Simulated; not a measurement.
# Sn, point defects

The reference is a 16-atom supercell of Sn in the diamond structure (space group Fd-3m, No. 227; a = 6.6558 Å) at its relaxed geometry.

One neutral defect a cell, atoms relaxed at fixed cell.

All numbers come from an electronic-structure code, PBE, PAW, cutoff 420 eV, no spin-orbit coupling, earlier PAW set.

| change | largest displacement of a host atom from its site in the perfect cell | pressure |
|---|---|---|
| perfect supercell | – | 0.0 GPa |
| Si on a Sn site | ___ | ___ |
| Sn vacancy | ___ | -0.9 GPa |
| W on a Sn site | ___ | -0.9 GPa |

Question: Complete the table.

Answer: 
- Si on a Sn site, largest displacement of a host atom from its site in the perfect cell: 0.14 Å
- Si on a Sn site, pressure: -1.1 GPa
- Sn vacancy, largest displacement of a host atom from its site in the perfect cell: 0.73 Å
- W on a Sn site, largest displacement of a host atom from its site in the perfect cell: 0.18 Å

The cell is small, so the values are those of an ordered compound at a high defect concentration; dilute-limit values will differ. The final runs are not spin-polarised.
